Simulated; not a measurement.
**Response to strain in CdI2**

Consider CdI2 in the CdI2 type structure (space group P-3m1, No. 164; a = 4.2422 Å, c = 6.8225 Å; layered, stacked along the Cartesian z axis).

Strains are applied to the cell and any free atomic positions relax.

Level of theory: DFT with PBE-D3(BJ), PAW potentials and a 420 eV plane-wave cutoff, no SOC.

Notes on the quantities. energy relative to the base: free energy F.

| isotropic strain (%) | energy relative to the base (meV/atom) |
|---|---|
| -3 | 20.0 |
| -1.5 | 4.6 |
| -1 | 2.0 |
| 0 | 0.0 |
| 0.5 | 0.5 |
| 1 | 1.8 |
| 2 | ? |
| 2.5 | 10.4 |
| 3 | 14.6 |

Q: Fit ΔE = Aε² + Bε³ (ε in %) to the rows shown and predict the withheld row.

A: Least squares on the printed values gives A = 1.92 and B = -0.10 meV/atom (largest residual 0.1 meV/atom); this predicts 6.9 meV/atom, and the run gives 6.8 meV/atom, in agreement.

Stability against distortions was not tested.
